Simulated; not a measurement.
Input and output of a self-consistent single point for VBrO (Pmm2, 6 atoms in the cell) (unnamed code).

Method: PBEsol+U, default PAW files made with PBE (plane waves; the unnamed code).

The change in words: lattice scaled by 0.98; kpoints.mp_grid.grid: 5 5 2 → 6 5 3. Reference geometry:
```
VBrO
1.0
    3.43849     0.00000     0.00000
    0.00000     3.78819     0.00000
    0.00000     0.00000     8.73140
V Br O
2 2 2
Cartesian
  1.71924   1.89410   3.51392
  0.00000   0.00000   5.26748
  0.00000   1.89410   1.60693
  1.71924   0.00000   7.12447
  1.71924   0.00000   4.03879
  0.00000   1.89410   4.69260
```
Moments meant for the start (each program seeds them in its own way; μB, in the order of the atoms V V Br Br O O): 2.0 2.0 0.0 0.0 0.0 0.0.

Reference input (self-consistent single point, DFT, PBEsol+U, plane waves, default PAW files made with PBE): basis.ecutwfc = 420 eV; kpoints.mp_grid.grid = 5 5 2; hamiltonian.xc = pbesol; hamiltonian.pseudopotentials = {kind: paw} (the program's default PAW files); hamiltonian.hubbard.sites = [{species: V, l: d, u_eff: 3.25}] eV; magnetization.spin_polarized = true; scf.occupations.method = fermi_dirac; scf.occupations.width = 0.01 eV. This run's input differs from it in these lines:

Unnamed-code input:
```diff
@@ -2,5 +2,5 @@
   lattice:
-    - [3.438485, 0.000000, 0.000000]
-    - [0.000000, 3.788191, 0.000000]
-    - [0.000000, 0.000000, 8.731396]
+    - [3.369715, 0.000000, 0.000000]
+    - [0.000000, 3.712427, 0.000000]
+    - [0.000000, 0.000000, 8.556768]
   atoms:
@@ -15,3 +15,3 @@
 kpoints:
-  mp_grid: { grid: [5, 5, 2] }
+  mp_grid: { grid: [6, 5, 3] }
 hamiltonian:
```

Output (repeated stretches shortened):

```
SCF iter   1: F=—  HF=-12364.996051 eV  |F-HF|=—  |Δ(HF+E_count)|=         —  Δρ=6.56e-2 (↑6.56e-2 ↓2.86e-2)  dr2=1.78e1  dr2_m=6.42e-1  M=4.000 μB ∫|m|=5.795 μB  β_m=1.00  ethr=3.10e-3  ⟨swp⟩=6.8  Hψ=6922  notcnv=0
all-band conjugate gradients solve this SCF's bands
preconditioner: auto → Kerker (q_TF=auto, 2.419 Å⁻¹)
spin=Collinear: Kerker preconditioning applied to the charge; magnetization (m = ρ↑ − ρ↓) channel mixes plain (no charge-response kernel on spin).
   [... lines left out ...]
SCF iter  19: F=—  HF=-12365.630175 eV  |F-HF|=—  |Δ(HF+E_count)|=   7.48e-8  Δρ=6.79e-6 (↑6.79e-6 ↓3.80e-6)  dr2=1.62e-7  dr2_m=3.58e-9  M=4.000 μB ∫|m|=4.194 μB  β_m=0.92  ethr=1.26e-9  ⟨swp⟩=2.1  Hψ=2352  notcnv=0  defer=109
SCF iter  20: F=-12365.630175 eV  HF=-12365.630175 eV  |F-HF|=2.22e-9  |Δ(HF+E_count)|=   5.62e-9  Δρ=2.15e-6 (↑2.15e-6 ↓1.53e-6)  dr2=1.59e-8  dr2_m=6.42e-10  M=4.000 μB ∫|m|=4.194 μB  ethr=1.92e-10  ⟨swp⟩=10.5  Hψ=6780  notcnv=0
SCF 1 converged in 20 iterations: F = -12365.630175 eV  dr2 = 1.59e-8
Crystal: 6 atoms, lattice volume = 107.044 Å³
Symmetry: 2 space group operations
k-points: 30 of 90 (time reversal used)
Initial density: read from a saved state, or passed on in memory by an earlier SCF of this step, an earlier step, the calling program or the single point that …
Starting moments: Σ|m| = 4 μB on 2 of 6 sites; this step starts from the density that it was given
Initial wavefunctions: those read from a saved state, or passed on in memory by an earlier step or the calling program
iter 1 solved again at ethr=3.06e-11 eV; its pass at ethr=1.92e-6 eV (dr2=1.59e-8 eV) is discarded
   [... lines left out ...]
preconditioner: auto → Resta (q_TF=auto, 2.419 Å⁻¹)
spin=Collinear: Resta preconditioning applied to the charge; magnetization (m = ρ↑ − ρ↓) channel mixes plain (no charge-response kernel on spin).
Absolute magnetization: 4.1944 μB (∫|ρ↑−ρ↓|, with the PAW one-centre terms)
Free energy (F): -12365.630175 eV
Fermi energy:    7.233409 eV
   [... lines left out ...]
--- Stress (GPa, compression-positive) ---
        5.252560       0.000000      -0.000000
        0.000000       7.155967       0.000000
       -0.000000       0.000000       4.876480
  P = ⅓ Tr σ = 5.7617 GPa (57.617 kbar)
  The stress holds the Pulay correction. Without it, at fixed plane waves, as pw.x and ABINIT print it: P = 5.4898 GPa
Occupation matrices written to occupation_matrices
```

The run converged in 24 iterations. 

The starting cell comes from a database of computed structures (which also holds hypothetical and non-ambient phases and stackings), without a prior relaxation at this level. Its lattice was rescaled by up to half a per cent. One atom was moved a little off its site on purpose. For this run, on top of that: lattice scaled by 0.98. The magnetic order is the one reached from the typed start; others were not searched systematically. With U or open f shells several self-consistent states can exist. With a pressure of about 6 GPa the cell is away from its equilibrium volume at this level. Forces in this geometry exceed 1 eV/Å. The unnamed code's pressure includes its estimate of the finite-basis (Pulay) stress.

These are the values that this program gave, and no reference: magnets with a U can end in a higher state.

Cost on one core of a shared machine: roughly 90 s.
